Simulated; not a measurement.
Starting geometry of a relaxation of a model of amorphous Zr21O42 on rock-salt TiN (001), as a machine-learned potential (CHGNet) left it. It is a model cell: composition and starting density were chosen by hand.

```
Ti32Zr21N32O42
1.0
    8.49380     0.00000     0.00000
    0.00000     8.49380     0.00000
    0.00000     0.00000    19.98567
N Ti Zr O
32 32 21 42
Direct
  0.24584   0.00481   0.00968
  0.99848   0.25424   0.01949
  0.24664   0.50541   0.01233
  0.99650   0.75485   0.02001
  0.74789   0.00509   0.00900
  0.50028   0.25520   0.01375
  0.74875   0.50667   0.00947
  0.49835   0.75484   0.01948
  0.25072   0.25419   0.12100
  0.99871   0.00507   0.12124
  0.24966   0.75502   0.12103
  0.99914   0.50373   0.12171
  0.74881   0.25420   0.11991
  0.49925   0.00486   0.12072
  0.74839   0.75427   0.11992
  0.50021   0.50308   0.11898
  0.25077   0.00504   0.22669
  0.00146   0.25413   0.22865
  0.25033   0.50287   0.22576
  0.00135   0.75402   0.22690
  0.74999   0.00397   0.22648
  0.50107   0.25116   0.22720
  0.75147   0.50232   0.22531
  0.50153   0.75269   0.22918
  0.25589   0.25424   0.33989
  0.00209   0.00368   0.33721
  0.25495   0.75379   0.32908
  0.00289   0.50494   0.33715
  0.75169   0.25227   0.33684
  0.50082   0.99245   0.33926
  0.75173   0.75142   0.32896
  0.50374   0.49973   0.32975
  0.99892   0.00568   0.01819
  0.24679   0.25425   0.01686
  0.99344   0.50334   0.01756
  0.24832   0.75750   0.01829
  0.49524   0.00346   0.01671
  0.75156   0.25866   0.01468
  0.50097   0.50634   0.01490
  0.74708   0.75131   0.01731
  0.99956   0.25415   0.12209
  0.24939   0.00577   0.12051
  0.99929   0.75433   0.12169
  0.24949   0.50352   0.11971
  0.50059   0.25368   0.11990
  0.74919   0.00559   0.11940
  0.49972   0.75383   0.12177
  0.74959   0.50273   0.11986
  0.00071   0.00471   0.22722
  0.25144   0.25371   0.22694
  0.00178   0.50338   0.22717
  0.25227   0.75439   0.22563
  0.50049   0.00175   0.22689
  0.75073   0.25229   0.22707
  0.50132   0.50236   0.22458
  0.74940   0.75344   0.22487
  0.00722   0.25394   0.32863
  0.25540   0.99963   0.32954
  0.00380   0.75531   0.32723
  0.25943   0.50736   0.32945
  0.49963   0.24909   0.32798
  0.74792   0.99298   0.32938
  0.50300   0.74520   0.33328
  0.74854   0.50805   0.32730
  0.75687   0.99371   0.89876
  0.23341   0.52130   0.89970
  0.22985   0.99478   0.88943
  0.50247   0.25826   0.87624
  0.19937   0.96097   0.61894
  0.77080   0.53762   0.87669
  0.27890   0.27720   0.46295
  0.01188   0.53079   0.45038
  0.94315   0.35591   0.61646
  0.29249   0.58505   0.60468
  0.59981   0.58703   0.71406
  0.00647   0.98705   0.45401
  0.22394   0.29964   0.73510
  0.79689   0.89783   0.61644
  0.51979   0.21824   0.60369
  0.08880   0.69881   0.74840
  0.62555   0.58228   0.51959
  0.45358   0.91905   0.75455
  0.78728   0.23468   0.75221
  0.48010   0.95844   0.47222
  0.74559   0.24901   0.44523
  0.75721   0.14988   0.65581
  0.99535   0.00542   0.90688
  0.33095   0.12219   0.54848
  0.65902   0.05799   0.79893
  0.52608   0.73295   0.45122
  0.99402   0.49998   0.91264
  0.26121   0.25972   0.91157
  0.09201   0.46620   0.54773
  0.53516   0.62740   0.61260
  0.72992   0.34355   0.55029
  0.22243   0.50401   0.79566
  0.00276   0.85541   0.67387
  0.21581   0.88028   0.79626
  0.27511   0.79217   0.55184
  0.49498   0.49101   0.90895
  0.50780   0.21218   0.44084
  0.65516   0.83022   0.69336
  0.10752   0.20022   0.65022
  0.00847   0.24300   0.77718
  0.60806   0.00514   0.55951
  0.76379   0.49809   0.43603
  0.75397   0.00419   0.43981
  0.24866   0.50275   0.43187
  0.48962   0.01889   0.91037
  0.24909   0.01798   0.43660
  0.99291   0.99936   0.55640
  0.39561   0.07278   0.67218
  0.41894   0.41231   0.54122
  0.73745   0.75719   0.91095
  0.63802   0.39973   0.79741
  0.30139   0.76853   0.68288
  0.74139   0.25757   0.90611
  0.42573   0.39810   0.67946
  0.80996   0.70481   0.55530
  0.24725   0.75728   0.91583
  0.88677   0.63804   0.79538
  0.11202   0.50965   0.67397
  0.79348   0.44539   0.68605
  0.35507   0.15295   0.79893
  0.01075   0.75884   0.43551
  0.01044   0.25338   0.44786
  0.51247   0.70629   0.79193
```

These are PBE, scalar-relativistic without spin-orbit coupling (plane waves to 420 eV, PAW) values and carry that method's errors. Sampling: a 2×2×1 Γ-centred mesh; Fermi-Dirac width 0.1 eV; no spin polarisation. The cell may change along c alone.

Neighbours within N-N 1.70 Å, N-Ti 2.44 Å, N-Zr 2.71 Å, N-O 1.64 Å, Ti-Ti 3.12 Å, Ti-Zr 3.27 Å, Ti-O 2.49 Å, Zr-Zr 3.41 Å, Zr-O 2.76 Å, O-O 1.58 Å count as bonded. Two cations that share two anions don't count as bonded, nor two that share one unless they lie closer than Ti-Ti 3.04 Å, Ti-Zr 3.18 Å, Zr-Zr 3.32 Å.

### Question
What does the relaxation do?

### Answer
The energy falls by 5 meV/atom in 9 steps, and the largest force component goes from 0.65 to 0.025 eV/Å. The run converged. The volume changes by -0.1 %, to 1441.0 Å³ (the energy change holds a step of up to some meV/atom where a fresh plane-wave basis is taken at the new cell). Stress components of up to 3.5 GPa stay. Mean coordination at one set of cut-offs (metal atoms count anions alone where O, N, F or Cl are present; crystal and film together): N 5.78 to 5.75, Ti 6.00 to 5.97, Zr 6.48 to 6.38, O 3.40 to 3.36.

### Question
Which 6 atoms move most, and how (Å, apart from the cell's own change and a common shift)?

### Answer

```
atom     dx     dy     dz
----  -----  -----  -----
O99   -0.39  -0.15   0.06
O93   -0.04  -0.21  -0.08
Zr84   0.13   0.11  -0.13
O90   -0.04   0.07   0.13
O101  -0.02   0.14  -0.04
O105   0.08   0.08  -0.09
```
